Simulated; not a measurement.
Input and output of a self-consistent single point for Al2Si2H4O9 (P1, 17 atoms in the cell) (unnamed code).

Method of the run: LDA (PW92), default PAW files made with PBE (plane waves; the unnamed code).

```
Al2Si2H4O9
1.0
    5.15242     0.00000     0.00000
    2.56145     4.47186     0.00000
    0.74394     1.78488     7.13314
Al Si O H
2 2 9 4
Direct
  0.99274   0.19958   0.47829
  0.65933   0.87846   0.45971
  0.66744   0.67164   0.09580
  0.34722   0.32114   0.09561
  0.69232   0.61108   0.31569
  0.33065   0.21538   0.32390
  0.01692   0.49005   0.98877
  0.44166   0.57953   0.02985
  0.52431   0.04059   0.00368
  0.94082   0.97959   0.32177
  0.32441   0.88557   0.60819
  0.95431   0.49278   0.59861
  0.71906   0.12132   0.60603
  0.12993   0.78854   0.32861
  0.32650   0.76649   0.74183
  0.00751   0.45801   0.72442
  0.62548   0.14594   0.73183
```

Reference input (self-consistent single point, DFT, LDA (PW92), plane waves, default PAW files made with PBE): basis.ecutwfc = 420 eV; kpoints.mp_grid.grid = 4 4 3; hamiltonian.xc = lda; hamiltonian.pseudopotentials = {kind: paw} (the program's default PAW files); scf.occupations.method = fermi_dirac; scf.occupations.width = 0.1 eV. This run's input differs from it in these lines:

```diff
@@ -36,3 +36,3 @@
     method: fermi_dirac
-    width: 0.1 eV
+    width: 0.5 eV
 output:
```

The program printed (abridged):

```
SCF iter   1: F=—  HF=-7318.896666 eV  |F-HF|=—  |Δ(HF+E_count)|=         —  Δρ=1.35e-2  dr2=2.63e-1  ethr=1.77e-3  ⟨swp⟩=7.1  Hψ=8156  notcnv=0
all-band conjugate gradients solve this SCF's bands
preconditioner: auto → Resta (q_TF=auto, 2.378 Å⁻¹)
SCF iter   2: F=—  HF=-7318.819292 eV  |F-HF|=—  |Δ(HF+E_count)|=   7.74e-2  Δρ=4.33e-3  dr2=1.49e-2  ethr=3.65e-4  ⟨swp⟩=3.0  Hψ=2914  notcnv=0
   [... lines left out ...]
SCF iter   6: F=—  HF=-7318.813786 eV  |F-HF|=—  |Δ(HF+E_count)|=   2.83e-6  Δρ=4.59e-5  dr2=6.38e-6  ethr=7.21e-8  ⟨swp⟩=2.5  Hψ=2159  notcnv=0
SCF iter   7: F=—  HF=-7318.813788 eV  |F-HF|=—  |Δ(HF+E_count)|=   2.39e-6  Δρ=2.65e-5  dr2=1.06e-6  ethr=8.85e-9  ⟨swp⟩=2.5  Hψ=2409  notcnv=0
SCF iter   8: F=—  HF=-7318.813788 eV  |F-HF|=—  |Δ(HF+E_count)|=   2.66e-8  Δρ=8.35e-6  dr2=1.07e-7  ethr=1.48e-9  ⟨swp⟩=2.0  Hψ=2353  notcnv=0
SCF iter   9: F=-7318.813788 eV  HF=-7318.813788 eV  |F-HF|=1.84e-9  |Δ(HF+E_count)|=   1.65e-8  Δρ=2.11e-6  dr2=8.24e-9  ethr=1.39e-10  ⟨swp⟩=8.8  Hψ=6416  notcnv=0
SCF 1 converged in 9 iterations: F = -7318.813788 eV  dr2 = 8.24e-9
Free energy (F): -7318.813788 eV
Internal energy: -7318.740442 eV  (E = F + TS)
E sigma→0 (E₀):  -7318.777115 eV
Entropy (-TS):   -0.073346 eV (-4.314 meV/atom)
Fermi energy:    6.084372 eV
--- Forces (eV/Å), atoms counted from 1 ---
  atom   1  Al     0.37283324     0.70475655     0.30502201
  atom   2  Al     0.45973305     0.33188364     2.38660522
  atom   3  Si     2.29045944    -1.32671637    -2.09518380
  atom   4  Si    -2.56708817     1.28258222     1.21782669
  atom   5  O      0.26370219    -0.69720170     0.38114621
  atom   6  O     -0.16979733     0.24391092    -1.54668733
  atom   7  O     -2.25799993     1.82655529     1.75968582
  atom   8  O      1.29543379     0.32982222    -0.46473778
  atom   9  O      0.79700382    -1.99469330    -0.80336157
   [... lines left out ...]
  atom  17  H      0.62531061    -0.50086626    -1.46010990
--- Stress (GPa, compression-positive) ---
       -3.458617       2.742240       2.537895
        2.742239      -0.745764      -1.506720
        2.537895      -1.506720      -3.994327
  P = ⅓ Tr σ = -2.7329 GPa (-27.329 kbar)
  The stress holds the Pulay correction. Without it, at fixed plane waves, as pw.x and ABINIT print it: P = -3.6898 GPa
```

The run converged in 9 iterations. Against the reference run the free energy is nearly the same (within 1 meV/atom), the pressure hardly changes (-2.81 to -2.73 GPa), the largest force goes from 3.406 to 3.396 eV/Å and the gap on the mesh goes from 4.342 to 4.364 eV.

The starting cell comes from a database of published, mostly measured structures (it also holds non-ambient and calculated ones), without a prior relaxation at this level. Its atoms were displaced at random from the sites of space group no. 1. Forces in this geometry exceed 1 eV/Å. The unnamed code's pressure includes its estimate of the finite-basis (Pulay) stress. Without the estimate this run gives -3.69 GPa.

Keys are those of the unnamed code.
